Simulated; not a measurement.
Start of a relaxation of fluorite-type CoSi2 (0 0 1) on silicon (0 0 1), half a monolayer of Te at both interfaces (film strained to the substrate, faces as cut), prepared with a machine-learned potential:

```yaml
crystal:
  lattice:
    - [7.73575, 0.00000, -0.10111]
    - [0.00000, 3.86787, 0.03218]
    - [-3.33045, 0.27195, 31.81603]
  atoms:
    - { symbol: Si, position: [0.49799, 0.01224, 0.06693] }
    - { symbol: Si, position: [0.99515, 0.02480, 0.06304] }
    - { symbol: Si, position: [0.23293, 0.04449, 0.02328] }
    - { symbol: Si, position: [0.71820, 0.03476, 0.02216] }
    - { symbol: Si, position: [0.79322, 0.50579, 0.15091] }
    - { symbol: Si, position: [0.28874, 0.50532, 0.15090] }
    - { symbol: Si, position: [0.52055, 0.50694, 0.10913] }
    - { symbol: Si, position: [0.01895, 0.51733, 0.10638] }
    - { symbol: Si, position: [0.58347, 0.99218, 0.23653] }
    - { symbol: Si, position: [0.08354, 0.99239, 0.23701] }
    - { symbol: Si, position: [0.31094, 0.99889, 0.19374] }
    - { symbol: Si, position: [0.81369, 0.99945, 0.19377] }
    - { symbol: Si, position: [0.87459, 0.47952, 0.32283] }
    - { symbol: Si, position: [0.37812, 0.47927, 0.32291] }
    - { symbol: Si, position: [0.60504, 0.48579, 0.27955] }
    - { symbol: Si, position: [0.10513, 0.48596, 0.28008] }
    - { symbol: Si, position: [0.67131, 0.97475, 0.41093] }
    - { symbol: Si, position: [0.16746, 0.96231, 0.40721] }
    - { symbol: Si, position: [0.40109, 0.97316, 0.36593] }
    - { symbol: Si, position: [0.89482, 0.97362, 0.36575] }
    - { symbol: Si, position: [0.97350, 0.49306, 0.49575] }
    - { symbol: Si, position: [0.45268, 0.43362, 0.49333] }
    - { symbol: Si, position: [0.69543, 0.47091, 0.45433] }
    - { symbol: Si, position: [0.18767, 0.45578, 0.44910] }
    - { symbol: Co, position: [0.73115, 0.76819, 0.74511] }
    - { symbol: Co, position: [0.22362, 0.76696, 0.74468] }
    - { symbol: Co, position: [0.92205, 0.27449, 0.66272] }
    - { symbol: Co, position: [0.43155, 0.28025, 0.66083] }
    - { symbol: Co, position: [0.85572, 0.62168, 0.89133] }
    - { symbol: Co, position: [0.35934, 0.76108, 0.90849] }
    - { symbol: Co, position: [0.01969, 0.30468, 0.83063] }
    - { symbol: Co, position: [0.51517, 0.21688, 0.82339] }
    - { symbol: Si, position: [0.45921, 0.76990, 0.70431] }
    - { symbol: Si, position: [0.95593, 0.76602, 0.70434] }
    - { symbol: Si, position: [0.70790, 0.26844, 0.70457] }
    - { symbol: Si, position: [0.21410, 0.26878, 0.70483] }
    - { symbol: Si, position: [0.66716, 0.28058, 0.62160] }
    - { symbol: Si, position: [0.16072, 0.27718, 0.62629] }
    - { symbol: Si, position: [0.46911, 0.78237, 0.62028] }
    - { symbol: Si, position: [0.96055, 0.77934, 0.62407] }
    - { symbol: Si, position: [0.56832, 0.69203, 0.86684] }
    - { symbol: Si, position: [0.09618, 0.79436, 0.87145] }
    - { symbol: Si, position: [0.78351, 0.13684, 0.86537] }
    - { symbol: Si, position: [0.30211, 0.27040, 0.86758] }
    - { symbol: Si, position: [0.75471, 0.26290, 0.78674] }
    - { symbol: Si, position: [0.24584, 0.25851, 0.78679] }
    - { symbol: Si, position: [0.49863, 0.73686, 0.78524] }
    - { symbol: Si, position: [0.00082, 0.78096, 0.78861] }
    - { symbol: Te, position: [0.27902, 0.82773, 0.54552] }
    - { symbol: Te, position: [0.43301, 0.25025, 0.95736] }
```

Method: PBE (plane waves to 420 eV, PAW). Spin–orbit coupling is left out; the runs are not spin-polarised. Its k-point mesh 4×7×1, Fermi–Dirac width 0.05 eV.

Held fixed: cell quantities a, b, gamma; free forces relaxed under 0.04 eV/Å.

### Question
What does it relax into, and how much energy is released?

### Answer
The energy falls by 4.135 eV, and the end has space group P1.

```yaml
crystal:
  lattice:
    - [7.73314, 0.00066, 0.22479]
    - [0.00064, 3.86771, -0.04777]
    - [-2.01920, -0.36695, 29.50020]
  atoms:
    - { symbol: Si, position: [0.56129, 0.87296, 0.04907] }
    - { symbol: Si, position: [0.04463, 0.87410, 0.04861] }
    - { symbol: Si, position: [0.29160, 0.86693, 0.00418] }
    - { symbol: Si, position: [0.80103, 0.86496, 0.99838] }
    - { symbol: Si, position: [0.82419, 0.39219, 0.14235] }
    - { symbol: Si, position: [0.32419, 0.39039, 0.14092] }
    - { symbol: Si, position: [0.56937, 0.38206, 0.09546] }
    - { symbol: Si, position: [0.06522, 0.38271, 0.09515] }
    - { symbol: Si, position: [0.58416, 0.90675, 0.23376] }
    - { symbol: Si, position: [0.09035, 0.91113, 0.23471] }
    - { symbol: Si, position: [0.32893, 0.89903, 0.18711] }
    - { symbol: Si, position: [0.83165, 0.90117, 0.18879] }
    - { symbol: Si, position: [0.84906, 0.42099, 0.32450] }
    - { symbol: Si, position: [0.35353, 0.43173, 0.32896] }
    - { symbol: Si, position: [0.58999, 0.41501, 0.27997] }
    - { symbol: Si, position: [0.09859, 0.42048, 0.28105] }
    - { symbol: Si, position: [0.62674, 0.96364, 0.42054] }
    - { symbol: Si, position: [0.10202, 0.92615, 0.41812] }
    - { symbol: Si, position: [0.35947, 0.94185, 0.37614] }
    - { symbol: Si, position: [0.85435, 0.92871, 0.36989] }
    - { symbol: Si, position: [0.88097, 0.44746, 0.52914] }
    - { symbol: Si, position: [0.37879, 0.41304, 0.49143] }
    - { symbol: Si, position: [0.66062, 0.47833, 0.46781] }
    - { symbol: Si, position: [0.08928, 0.43138, 0.46449] }
    - { symbol: Co, position: [0.74726, 0.82291, 0.74435] }
    - { symbol: Co, position: [0.23575, 0.81667, 0.74406] }
    - { symbol: Co, position: [0.97506, 0.26616, 0.65103] }
    - { symbol: Co, position: [0.48055, 0.34625, 0.65555] }
    - { symbol: Co, position: [0.75558, 0.85966, 0.92170] }
    - { symbol: Co, position: [0.30174, 0.85025, 0.92251] }
    - { symbol: Co, position: [0.00593, 0.33629, 0.83710] }
    - { symbol: Co, position: [0.50435, 0.33739, 0.82960] }
    - { symbol: Si, position: [0.48461, 0.84283, 0.70131] }
    - { symbol: Si, position: [0.98367, 0.79301, 0.69887] }
    - { symbol: Si, position: [0.74002, 0.31342, 0.69979] }
    - { symbol: Si, position: [0.23142, 0.30591, 0.70089] }
    - { symbol: Si, position: [0.72687, 0.30895, 0.60662] }
    - { symbol: Si, position: [0.22319, 0.36390, 0.61751] }
    - { symbol: Si, position: [0.53026, 0.82837, 0.61454] }
    - { symbol: Si, position: [0.96618, 0.76762, 0.60534] }
    - { symbol: Si, position: [0.51932, 0.84514, 0.87153] }
    - { symbol: Si, position: [0.02043, 0.84522, 0.88614] }
    - { symbol: Si, position: [0.75867, 0.34968, 0.87770] }
    - { symbol: Si, position: [0.26461, 0.34327, 0.87734] }
    - { symbol: Si, position: [0.75614, 0.33060, 0.78909] }
    - { symbol: Si, position: [0.24200, 0.32620, 0.78922] }
    - { symbol: Si, position: [0.49705, 0.82924, 0.78676] }
    - { symbol: Si, position: [0.99936, 0.82783, 0.79183] }
    - { symbol: Te, position: [0.30685, 0.92217, 0.54680] }
    - { symbol: Te, position: [0.46249, 0.35789, 0.96272] }
```
